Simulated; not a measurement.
Output of an unnamed-code run (abridged):

```
WARN the atoms were moved onto the symmetric positions of the space group found under crystal.symmetry.tolerance 1.0e-5 (fractional …
WARN dft: RAYON_NUM_THREADS=1 ignored (pool sized by the plan → 1); use --threads N
Pseudopotentials: kind: paw
Pseudopotential: Li, paw, valence charge 3
Pseudopotential: Be, paw, valence charge 2
Pseudopotential: Sb, paw, valence charge 15
Crystal: 6 atoms, lattice volume = 102.233 Å³
Basis set: ecut = 420.4159175005146 eV, 1985 PW (Γ)
Bands: 26, of which v1, the nominal top of the filled ones, is band 20 counted from 1 (19 counted from 0)
Symmetry: 12 space group operations
Space group: P63mc (ITA 186), of the structure as read, at distance tolerance 4.7e-5 Å
k-points: 36 of 405 (time reversal used)
PAW frozen core: Be, regenerated for the run's functional, and the local potential with it
PAW frozen core: Sb, regenerated for the run's functional, and the local potential with it
Initial density: superposition of atomic densities (chi_scale 0.1, normalization cell, long waves kept (reshape's long-wave potential 0.00 eV rms))
Initial wavefunctions: pseudopotential atomic-orbital guess
Eigensolver: davidson
Functional: x = slater, c = lda
SCF iter   1: F=—  HF=-13253.456354 eV  |F-HF|=—  |Δ(HF+E_count)|=         —  Δρ=2.57e-2  dr2=8.46e-1  ethr=3.10e-3  ⟨swp⟩=8.1  Hψ=4990  notcnv=0
all-band conjugate gradients solve this SCF's bands
preconditioner: auto → Resta (q_TF=auto, 2.333 Å⁻¹)
SCF iter   2: F=—  HF=-13253.254601 eV  |F-HF|=—  |Δ(HF+E_count)|=   2.02e-1  Δρ=1.41e-2  dr2=2.04e-1  ethr=2.12e-3  ⟨swp⟩=2.1  Hψ=1443  notcnv=0  defer=22
SCF iter   3: F=—  HF=-13253.220764 eV  |F-HF|=—  |Δ(HF+E_count)|=   3.38e-2  Δρ=2.86e-3  dr2=1.01e-2  ethr=5.11e-4  ⟨swp⟩=2.0  Hψ=1300  notcnv=0  defer=22
SCF iter   4: F=—  HF=-13253.219545 eV  |F-HF|=—  |Δ(HF+E_count)|=   1.22e-3  Δρ=5.41e-4  dr2=4.64e-4  ethr=2.53e-5  ⟨swp⟩=2.3  Hψ=1081  notcnv=0  defer=22
SCF iter   5: F=—  HF=-13253.219532 eV  |F-HF|=—  |Δ(HF+E_count)|=   1.27e-5  Δρ=1.36e-4  dr2=1.87e-5  ethr=1.16e-6  ⟨swp⟩=2.0  Hψ=1209  notcnv=0  defer=22
SCF iter   6: F=—  HF=-13253.219546 eV  |F-HF|=—  |Δ(HF+E_count)|=   1.33e-5  Δρ=1.64e-5  dr2=3.16e-7  ethr=4.68e-8  ⟨swp⟩=2.2  Hψ=1224  notcnv=0  defer=21
SCF iter   7: F=-13253.219546 eV  HF=-13253.219546 eV  |F-HF|=6.02e-9  |Δ(HF+E_count)|=   6.89e-8  Δρ=2.69e-6  dr2=1.14e-8  ethr=2.50e-10  ⟨swp⟩=8.9  Hψ=4208  notcnv=0
SCF 1 converged in 7 iterations: F = -13253.219546 eV  dr2 = 1.14e-8
SCF converged after 7 iterations
Free energy (F): -13253.219546 eV
Harris-Foulkes:  -13253.219546 eV  (|F-HF|=6.02e-9)
Internal energy: -13253.219544 eV  (E = F + TS)
E sigma→0 (E₀):  -13253.219545 eV
Entropy (-TS):   -0.000001 eV (-0.000 meV/atom)
Fermi energy:    8.435781 eV
--- Per-component energies (eV) ---
  E_band       = -515.852249
  E_kinetic    = 402.771393
  E_local      = -3661.788310  (includes V_loc(G=0)·N_el)
  E_nonlocal   = 760.993920
  E_hartree    = 1497.579335
  E_xc         = -253.361836
  E_vxc        = -245.153005  (∫ρ·V_xc dr)
  E_paw        = -8949.563404  (= ΣΔE_a)
  E_vpaw       = -767.838584  (= ΣTr[D̂ρ^β])
  E_aug_tail   = 0.000769  (compensation charges beyond the density's cutoff)
  E_ewald      = -3051.029608
  E_core_change = 1.178196  (= ΣΔE_core)
  E_smearing   = -0.000001  (= −TS)
  E_closure    = 0.000000  (closes the sum)
  Σ components = -13253.219546   (vs F -13253.219546, Δ=0.00e0)
--- Forces (eV/Å), atoms counted from 1 ---
  atom   1  Li     0.00000000     0.00000000     0.00941276
  atom   2  Li     0.00000000     0.00000000     0.00941276
  atom   3  Be     0.00000000    -0.00000000    -0.00455484
  atom   4  Be     0.00000000     0.00000000    -0.00455484
  atom   5  Sb     0.00000000     0.00000000    -0.00484890
  atom   6  Sb    -0.00000000    -0.00000000    -0.00484890
  max |Σ_I F_I| component: 1.80e-5 eV/Å
--- Stress (GPa, compression-positive) ---
       -3.773100       0.000000      -0.000000
       -0.000000      -3.773100      -0.000000
       -0.000000      -0.000000      -3.597081
  P = ⅓ Tr σ = -3.7144 GPa (-37.144 kbar)
  The stress holds the Pulay correction. Without it, at fixed plane waves, as pw.x and ABINIT print it: P = -3.7282 GPa
--- Band table (eV; the first three rows and the last of 36) ---
  k-point 0: bands = ["-38.0456", "-38.0433", "-20.6576", "-20.6576", "-20.6548", "-20.6548", "-20.6518", "-20.6494", "-20.6403", "-20.6403", "-20.6367", "-20.6367", "-3.3797", "-1.9647", "2.2509", "6.6244", "6.6244", "7.9105", "7.9105", "7.9965", [...]
  k-point 1: bands = ["-38.0453", "-38.0435", "-20.6573", "-20.6573", "-20.6551", "-20.6551", "-20.6516", "-20.6497", "-20.6399", "-20.6399", "-20.6370", "-20.6370", "-3.2855", "-2.1724", "2.6856", "6.7181", "6.7181", "6.9232", "7.7409", "7.7409", [...]
  k-point 2: bands = ["-38.0448", "-38.0441", "-20.6567", "-20.6567", "-20.6558", "-20.6558", "-20.6510", "-20.6503", "-20.6389", "-20.6389", "-20.6378", "-20.6378", "-3.0133", "-2.6044", "3.7894", "5.2785", "6.9834", "6.9834", "7.3648", "7.3648", [...]
  k-point 35: bands = ["-38.0444", "-38.0437", "-20.6551", "-20.6551", "-20.6543", "-20.6528", "-20.6456", "-20.6456", "-20.6380", "-20.6370", "-20.6370", "-20.6369", "-1.5082", "-1.5082", "2.6297", "2.6297", "3.4640", "3.8239", "6.1683", "6.1683", [...]
```

The structure:

```
CELL_PARAMETERS angstrom
      4.17243     0.00000     0.00000
     -2.08622     3.61343     0.00000
      0.00000     0.00000     6.78079
ATOMIC_POSITIONS crystal
  Li 0.00000 0.00000 0.65260
  Li 0.00000 0.00000 0.15260
  Be 0.66667 0.33333 0.50723
  Be 0.33333 0.66667 0.00723
  Sb 0.66667 0.33333 0.89018
  Sb 0.33333 0.66667 0.39018
```

Q: Reconstruct the input of this run.

A: Other spellings and defaults could give the same log, and not every line can be read from it. The input that was run (DFT, LDA (PW92), plane waves, PAW files made with PBE):

Unnamed-code input:
```yaml
# LiBeSb
crystal:
  lattice:
    - [4.172430, 0.000000, 0.000000]
    - [-2.086215, 3.613430, 0.000000]
    - [0.000000, 0.000000, 6.780790]
  atoms:
    - { symbol: Li, position: [0.000000, 0.000000, 0.652600] }
    - { symbol: Li, position: [0.000000, 0.000000, 0.152600] }
    - { symbol: Be, position: [0.666667, 0.333333, 0.507230] }
    - { symbol: Be, position: [0.333333, 0.666667, 0.007230] }
    - { symbol: Sb, position: [0.666667, 0.333333, 0.890180] }
    - { symbol: Sb, position: [0.333333, 0.666667, 0.390180] }
basis:
  ecutwfc: 30.9 Ry
kpoints:
  mp_grid: { grid: [9, 9, 5] }
hamiltonian:
  xc: lda
  pseudopotentials: { paw: { folder: ./paw }, kind: paw }
scf:
  occupations: { method: fermi_dirac, width: 0.0037 Ry }
output:
  forces: true
  eigenvalues: true
  stress: true
```

The starting cell comes from a database of computed structures (which also holds hypothetical and non-ambient phases and stackings), without a prior relaxation at this level. Spin-orbit coupling is off. With a pressure of about -4 GPa the cell is away from its equilibrium volume at this level. The unnamed code's pressure includes its estimate of the finite-basis (Pulay) stress.

The unnamed code is an electronic-structure program.
